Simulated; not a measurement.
## Generalised stacking-fault line: PbS (rock salt), {111} plane, cut in the gap of 1.73 Å between Pb and S layers, slip along 1/2<110>

Method: PBE (plane waves to 420 eV, PAW).

One fault in a tilted periodic cell of 12 layers (20.815 Å high, held); atoms relax along the normal alone, which with the held height raises the peaks somewhat. Slip vector 4.249 Å long. k-points: Γ-centred 7×7×2 mesh; occupations: Fermi-Dirac, 0.050 eV; spin polarisation not allowed. No spin-orbit coupling.

| fraction of slip | γ (mJ/m²) |
|---|---|
| 0.000 | 0 |
| 0.083 | 70 |
| 0.167 | 212 |
| 0.250 | 355 |
| 0.333 | 467 |
| 0.417 | 537 |
| 0.500 | 561 |
| 0.583 | 537 |
| 0.667 | 467 |
| 0.750 | 355 |
| 0.833 | 212 |
| 0.917 | 70 |

```json
{
 "highest_fault_energy_on_the_line": "561 mJ/m² at 0.50 of the slip",
 "inner minima (faults that can rest on this line)": "none on the points computed",
 "steepest rise (ideal shear stress of rigid slip, from neighbouring points)": "4.0 GPa",
 "pressure_of_the_held_cell_at_the_peak": "1.83 GPa"
}
```
